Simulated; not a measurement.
All numbers come from Kohn–Sham DFT with the PBE-D3(BJ) functional, run with PAW and 420 eV plane waves, no spin-orbit coupling.

One of the cells below gave these results:

The band gap is 1.18 eV, the gap character is indirect, Γ–Z (67 % along) → Γ and the smallest direct gap comes out as 1.25 eV.

Cell A:

```xyz
8
Lattice="10.2082 0.0000 0.0000 0.0000 3.6571 0.0000 0.0000 0.0000 4.0861" Properties=species:S:1:pos:R:3 pbc="T T T"
Ge     6.3052     2.7428     2.5148
Ge     9.0070     0.9143     0.4718
Ge     3.9029     0.9143     1.5713
Ge     1.2012     2.7428     3.6143
S      3.6055     2.7428     4.0583
S      1.4985     0.9143     2.0153
S      6.6026     0.9143     0.0278
S      8.7096     2.7428     2.0709
```

Cell B:

```xyz
8
Lattice="10.5994 0.0000 0.0000 0.0000 3.6776 0.0000 0.0000 0.0000 4.3197" Properties=species:S:1:pos:R:3 pbc="T T T"
Ge     6.6133     2.7582     2.7365
Ge     9.2858     0.9194     0.5766
Ge     3.9861     0.9194     1.5832
Ge     1.3136     2.7582     3.7431
S      3.7105     2.7582     4.2947
S      1.5892     0.9194     2.1348
S      6.8889     0.9194     0.0250
S      9.0102     2.7582     2.1849
```

Cell C:

```xyz
8
Lattice="10.0455 0.0000 0.0000 0.0000 3.6359 0.0000 0.0000 0.0000 3.9754" Properties=species:S:1:pos:R:3 pbc="T T T"
Ge     6.1828     2.7269     2.4156
Ge     8.8854     0.9090     0.4279
Ge     3.8626     0.9090     1.5598
Ge     1.1601     2.7269     3.5475
S      3.5622     2.7269     3.9381
S      1.4605     0.9090     1.9504
S      6.4833     0.9090     0.0373
S      8.5849     2.7269     2.0250
```

### Question
Which cell is it?

### Answer
Cell B, GeS (space group Pnma, No. 62) relaxed at a pressure of 0.9 GPa. The others are the same phase under more pressure: cell A (2.1 GPa) has band gap 0.76 eV; cell C (4.5 GPa) has band gap 0.50 eV.

Each relaxation kept the symmetry of its starting cell; stability was not tested. The D3 term's C6 switches between coordination references near this geometry, which can distort energies and pressures. The cell shrinks much more from 0.9 to 2.1 GPa than from 2.1 to 4.5 GPa, which may come from this switching, so the pressures belonging to these cells are uncertain and shouldn't be read as GeS's true compressibility.
